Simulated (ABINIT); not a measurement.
ABINIT run on TiCo (Pm-3m, 2 atoms in the cell): self-consistent single point

Level of theory: PBE, norm-conserving pseudopotentials (PseudoDojo nc-sr-05 PBE standard) (plane waves; ABINIT 10.0.3).

Input:

```
# TiCo, PseudoDojo nc-sr-05 PBE standard
pp_dirpath "./"
pseudos "Ti.upf, Co.upf"
acell 3*1.0
rprim
         5.5238641041    0.0000000000    0.0000000000
         0.0000000000    5.5238641041    0.0000000000
         0.0000000000    0.0000000000    5.5238641041
natom 2
ntypat 2
znucl 22 27
typat 1 2
xcart
         0.0000000000    0.0000000000    0.0000000000
         2.7619320520    2.7619320520    2.7619320520
ecut 48
ixc 11
nsppol 2
spinat
      0 0 1
      0 0 3
occopt 7
tsmear 0.272 eV
nband 23
kptopt 1
ngkpt 15 15 15
nshiftk 1
shiftk 0 0 0
nstep 80
tolvrs 1.0e-11
prtwf 0
prtden 0
prtvol 1
enunit 2
```

Output (repeated stretches shortened):

```
 Symmetries : space group Pm -3 m (#221); Bravais cP (primitive cubic)

 -outvars: echo values of preprocessed input variables --------
            acell      1.0000000000E+00  1.0000000000E+00  1.0000000000E+00 Bohr
             ecut      4.80000000E+01 Hartree
           enunit           2
              ixc          11
         kptrlatt       15    0    0      0   15    0      0    0   15
          kptrlen      8.28579616E+01
            natom           2
            nband          23
            ngfft          36      36      36
             nkpt         120
           nspden           2
           nsppol           2
            nstep          80
             nsym          48
           ntypat           2
           occopt           7
            rprim      5.5238641041E+00  0.0000000000E+00  0.0000000000E+00
                       0.0000000000E+00  5.5238641041E+00  0.0000000000E+00
                       0.0000000000E+00  0.0000000000E+00  5.5238641041E+00
          spgroup         221
           spinat      0.0000000000E+00  0.0000000000E+00  1.0000000000E+00
                       0.0000000000E+00  0.0000000000E+00  3.0000000000E+00
           tolvrs      1.00000000E-11
           tsmear      9.99581651E-03 Hartree
            typat      1  2
             xred      0.0000000000E+00  0.0000000000E+00  0.0000000000E+00
                       5.0000000000E-01  5.0000000000E-01  5.0000000000E-01
            znucl       22.00000   27.00000

== DATASET  1 ==================================================================

 Exchange-correlation functional for the present dataset will be:
  GGA: Perdew-Burke-Ernzerhof functional - ixc=11
 Citation for XC functional:
  J.P.Perdew, K.Burke, M.Ernzerhof, PRL 77, 3865 (1996)

 Real(R)+Recip(G) space primitive vectors, cartesian coordinates (Bohr,Bohr^-1):
 R(1)=  5.5238641  0.0000000  0.0000000  G(1)=  0.1810327  0.0000000  0.0000000
 R(2)=  0.0000000  5.5238641  0.0000000  G(2)=  0.0000000  0.1810327  0.0000000
 R(3)=  0.0000000  0.0000000  5.5238641  G(3)=  0.0000000  0.0000000  0.1810327
 Unit cell volume ucvol=  1.6855008E+02 bohr^3
 Angles (23,13,12)=  9.00000000E+01  9.00000000E+01  9.00000000E+01 degrees

 getcut: wavevector=  0.0000  0.0000  0.0000  ngfft=  36  36  36
         ecut(hartree)=     48.000   => boxcut(ratio)=   2.08965

12 -101130 2 -1 1586                          pspcod,pspxc,lmax,lloc,mmax
     nproj     2     2     2

12 -101130 2 -1 1388                          pspcod,pspxc,lmax,lloc,mmax
     nproj     2     2     2

   9.69400719E+02                                ecore*ucvol(ha*bohr**3)

 newkpt: prtvol=0 or 1, do not print more k-points.
 newkpt: prtvol=0 or 1, do not print more k-points.
_setup2: Arith. and geom. avg. npw (full set) are    2677.678    2677.667

--- !BeginCycle
solver: {iscf: 7, nstep: 80, nline: 4, wfoptalg: 0, }
tolerances: {tolvrs: 1.00E-11, }
...

     iter   Etot(hartree)     deltaE(h) residm    vres2    magn
 ETOT  1  -212.15018748914    -2.12E+02 4.72E-01 1.08E+03 1.074
 ETOT  2  -205.11249122471     7.04E+00 7.65E-02 6.76E+04 0.945
 ETOT  3  -211.99254358836    -6.88E+00 3.84E-02 3.70E+03 0.387
 ETOT  4  -212.33998027635    -3.47E-01 1.15E-02 8.15E+02 0.558
 ETOT  5  -212.40421711615    -6.42E-02 3.71E-03 1.63E+02 0.534
 ETOT  6  -212.41726202386    -1.30E-02 8.62E-03 3.22E+01 0.556
   [... 7 lines left out ...]
 ETOT 14  -212.42042765491    -1.32E-09 1.18E-03 3.90E-08 0.676
 ETOT 15  -212.42042765493    -2.50E-11 9.51E-04 1.05E-09 0.676
 ETOT 16  -212.42042765492     1.45E-11 7.69E-04 6.39E-09 0.676
 ETOT 17  -212.42042765493    -1.57E-11 4.42E-04 4.49E-11 0.676
 ETOT 18  -212.42042765493     5.83E-12 4.09E-04 5.55E-12 0.676

 At SCF step   18       vres2   =  5.55E-12 < tolvrs=  1.00E-11 =>converged.

 Cartesian components of stress tensor (hartree/bohr^3)
  sigma(1 1)= -3.92021388E-04  sigma(3 2)=  0.00000000E+00
  sigma(2 2)= -3.92021388E-04  sigma(3 1)=  0.00000000E+00
  sigma(3 3)= -3.92021388E-04  sigma(2 1)=  0.00000000E+00

 Integrated electronic and magnetization densities in atomic spheres:
 Radius=ratsph(iatom), smearing ratsm=  0.0000. Diff(up-dn)=approximate z local magnetic moment.
 Atom    Radius    up_density   dn_density  Total(up+dn)  Diff(up-dn)
    1   2.00000     4.764964     4.772733      9.537697    -0.007769
    2   2.00000     8.020334     7.286563     15.306897     0.733771
  Sum:             12.785298    12.059297     24.844595     0.726002
 Total magnetization (from the atomic spheres):             0.726002
 Total magnetization (exact up - dn):                       0.675958

 ----iterations are completed or convergence reached----

 reduced coordinates (array xred) for    2 atoms
       0.000000000000      0.000000000000      0.000000000000
       0.500000000000      0.500000000000      0.500000000000
 cartesian forces (eV/Angstrom) at end:
    1     -0.00000000000000    -0.00000000000000    -0.00000000000000
    2     -0.00000000000000    -0.00000000000000    -0.00000000000000
 frms,max,avg= 0.0000000E+00 0.0000000E+00   0.000E+00  0.000E+00  0.000E+00 e/A
 length scales=  1.000000000000  1.000000000000  1.000000000000 bohr
              =  0.529177208590  0.529177208590  0.529177208590 angstroms
 Fermi (or HOMO) energy (hartree) =   0.46956   Average Vxc (hartree)=  -0.48926
 Magnetization (Bohr magneton)=  6.75957626E-01
 Total spin up =  1.48379788E+01   Total spin down =  1.41620212E+01
 Eigenvalues (hartree) for nkpt= 120  k points, SPIN UP:
 kpt#   1, nband= 23, wtk=  0.00030, kpt=  0.0000  0.0000  0.0000 (reduced coord)
  -3.04409   -1.69510   -1.69510   -1.69510   -1.62509   -0.74671   -0.74671   -0.74671
   0.17754    0.30662    0.30662    0.40067    0.40067    0.40067    0.49183    0.49183
   0.57773    0.57773    0.57773    0.81465    0.81465    0.81465    1.06002
      occupation numbers for kpt#   1
   1.00000    1.00000    1.00000    1.00000    1.00000    1.00000    1.00000    1.00000
   1.00000    1.00000    1.00000    1.00000    1.00000    1.00000    0.00081    0.00081
   0.00000    0.00000    0.00000    0.00000    0.00000    0.00000    0.00000
 prteigrs : prtvol=0 or 1, do not print more k-points.

 Eigenvalues (hartree) for nkpt= 120  k points, SPIN DOWN:
 kpt#   1, nband= 23, wtk=  0.00030, kpt=  0.0000  0.0000  0.0000 (reduced coord)
  -3.01676   -1.66615   -1.66615   -1.66615   -1.62522   -0.74686   -0.74686   -0.74686
   0.17688    0.32570    0.32570    0.41747    0.41747    0.41747    0.50862    0.50862
   0.58110    0.58110    0.58110    0.81540    0.81540    0.81540    1.06543
      occupation numbers for kpt#   1
   1.00000    1.00000    1.00000    1.00000    1.00000    1.00000    1.00000    1.00000
   1.00000    1.00000    1.00000    1.00000    1.00000    1.00000    0.00000    0.00000
   0.00000    0.00000    0.00000    0.00000    0.00000    0.00000    0.00000
 prteigrs : prtvol=0 or 1, do not print more k-points.

 Fermi (or HOMO) energy (eV) =  12.77724   Average Vxc (eV)= -13.31348
 Eigenvalues (   eV  ) for nkpt= 120  k points, SPIN UP:
 kpt#   1, nband= 23, wtk=  0.00030, kpt=  0.0000  0.0000  0.0000 (reduced coord)
 -82.83397  -46.12590  -46.12590  -46.12590  -44.22089  -20.31899  -20.31899  -20.31899
   4.83115    8.34357    8.34357   10.90278   10.90278   10.90278   13.38348   13.38348
  15.72071   15.72071   15.72071   22.16777   22.16777   22.16777   28.84455
 prteigrs : prtvol=0 or 1, do not print more k-points.

 Eigenvalues (   eV  ) for nkpt= 120  k points, SPIN DOWN:
 kpt#   1, nband= 23, wtk=  0.00030, kpt=  0.0000  0.0000  0.0000 (reduced coord)
 -82.09019  -45.33812  -45.33812  -45.33812  -44.22457  -20.32315  -20.32315  -20.32315
   4.81320    8.86283    8.86283   11.36000   11.36000   11.36000   13.84019   13.84019
  15.81243   15.81243   15.81243   22.18812   22.18812   22.18812   28.99169
 prteigrs : prtvol=0 or 1, do not print more k-points.

--- !EnergyTerms
comment             : Components of total free energy in Hartree
kinetic             :  9.12024642341592E+01
hartree             :  5.23161477365684E+01
xc                  : -3.68094177661703E+01
Ewald energy        : -1.40819873105842E+02
psp_core            :  5.75141069431975E+00
local_psp           : -1.65952178914839E+02
non_local_psp       : -1.81062039041031E+01
internal            : -2.12417651025907E+02
'-kT*entropy'       : -2.77662902159042E-03
total_energy        : -2.12420427654928E+02
total_energy_eV     : -5.78025379662361E+03
band_energy         : -1.90522500724193E+01
...

-Cartesian components of stress tensor (GPa)         [Pressure=  1.1534E+01 GPa]
- sigma(1 1)= -1.15336655E+01  sigma(3 2)=  0.00000000E+00
- sigma(2 2)= -1.15336655E+01  sigma(3 1)=  0.00000000E+00
- sigma(3 3)= -1.15336655E+01  sigma(2 1)=  0.00000000E+00

 Calculation completed.
```

The run converged in 18 iterations.

The starting cell comes from a database of computed structures (which also holds hypothetical and non-ambient phases and stackings), without a prior relaxation at this level. Its lattice was rescaled by a random factor within 2.5 % of one. The moments shrank to a small part of their start, a low-spin state that need not be the lowest. With a pressure of about 12 GPa the cell is away from its equilibrium volume at this level.

Cost on one core of a shared machine: roughly 8 min.
